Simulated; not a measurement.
Evanescent states of TePb (Fm-3m, rock salt, 8 atoms a cell, 33.9 Å³ an atom) along the normal of (100)

The numbers are results of r2SCAN (plane waves, PAW), not measurements.

The gap is the functional's own. No spin-orbit coupling. Mid-gap values are those at the computed energy nearest the middle.

Energies count from the valence-band top; κ is the least over a 8×8 mesh across the current.

```json
[
 {"E (eV)": "0.04", "κ (1/Å)": "0.030", "where": "off Γ"},
 {"E (eV)": "0.10", "κ (1/Å)": "0.049", "where": "off Γ"},
 {"E (eV)": "0.17", "κ (1/Å)": "0.059", "where": "off Γ"},
 {"E (eV)": "0.24", "κ (1/Å)": "0.065", "where": "off Γ"},
 {"E (eV)": "0.32", "κ (1/Å)": "0.069", "where": "off Γ"},
 {"E (eV)": "0.39", "κ (1/Å)": "0.072", "where": "off Γ"},
 {"E (eV)": "0.46", "κ (1/Å)": "0.073", "where": "off Γ"},
 {"E (eV)": "0.53", "κ (1/Å)": "0.073", "where": "off Γ"},
 {"E (eV)": "0.59", "κ (1/Å)": "0.073", "where": "off Γ"},
 {"E (eV)": "0.67", "κ (1/Å)": "0.071", "where": "off Γ"},
 {"E (eV)": "0.73", "κ (1/Å)": "0.068", "where": "off Γ"},
 {"E (eV)": "0.81", "κ (1/Å)": "0.064", "where": "off Γ"},
 {"E (eV)": "0.88", "κ (1/Å)": "0.058", "where": "off Γ"},
 {"E (eV)": "0.94", "κ (1/Å)": "0.047", "where": "off Γ"},
 {"E (eV)": "1.01", "κ (1/Å)": "0.019", "where": "off Γ"}
]
```

### Question
How thick must the barrier be to attenuate the transmission by 10^6 when the electrodes' Fermi level lies at 0.73 eV, and what attenuation does that film give at 0.59 eV?

### Answer
d = 6 ln 10 / (2 × 0.068) = 101.6 Å. At 0.59 eV it gives 6 × 0.073/0.068 = 6.4 decades.
